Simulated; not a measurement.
Migration barriers of interstitials in oxides: PBE bands (plane waves to 420 eV, PAW, climbing-image NEB) beside r2SCAN single points (500 eV) at the PBE geometries. Forward barriers of single hops from the lowest site run, static nuclei, no finite-size correction. The rows are a random draw from the bands that converged and passed our checks of state and shape. Saddle orders were checked for a part of the study's bands only and are not shown. Charge states are imposed. Spin-orbit coupling is left out.

```csv
Defect,Route,"Hop (Å), direction in the unit cell","End over start, densest mesh run (eV)",Cell and PBE mesh,r2SCAN k-points,PBE (eV)
"interstitial Cu in polar orthorhombic HfO2, charge +1",Cu moves farthest,"3.03 along (-0.31, 0.00, -0.50)",0.00,"96 sites, Γ",same mesh,0.92
"interstitial F in monoclinic HfO2, charge -1",F moves farthest,"1.66 along (0.29, 0.07, 0.17)",0.00,"96 sites, Γ",same mesh,0.12
"interstitial Al in anatase TiO2, charge +3",Al moves farthest,"1.24 along (0.25, 0.00, -0.08)",0.86,"108 sites, Γ",same mesh,1.07
"interstitial K in monoclinic HfO2, charge +1",K moves farthest,"1.35 along (0.23, -0.07, 0.13)",0.00,"96 sites, Γ",same mesh,0.23
"interstitial O in corundum, charge 0",O moves farthest,"1.42 along (0.17, 0.34, 0.00)",0.00,"270 sites, Γ",same mesh,0.77
"interstitial Ga in alpha quartz, charge +3",Ga moves farthest,"1.84 along (-0.01, -0.03, 0.33)",0.00,"72 sites, Γ",same mesh,0.18
"interstitial F in polar orthorhombic HfO2, charge -1",F moves farthest,"1.23 along (-0.18, -0.10, 0.11)",0.00,"96 sites, Γ",same mesh,0.31
"interstitial Cl in monoclinic HfO2, charge -1",Cl moves farthest,"1.33 along (-0.15, -0.12, -0.19)",0.06,"96 sites, Γ",same mesh,0.37
```

What does r2SCAN give for each row, and how does it differ from PBE over these rows?

In the order of the rows: 0.89, 0.13, 1.18, 0.27, 0.90, 0.22, 0.35, 0.43 eV. Against PBE it lies higher in 6 of 8 rows and lower in 1 (differences over 0.03 eV). The mean difference is +0.05 eV (median +0.04) and the mean size 0.06 eV; the largest, +0.13 eV, is in row 5.
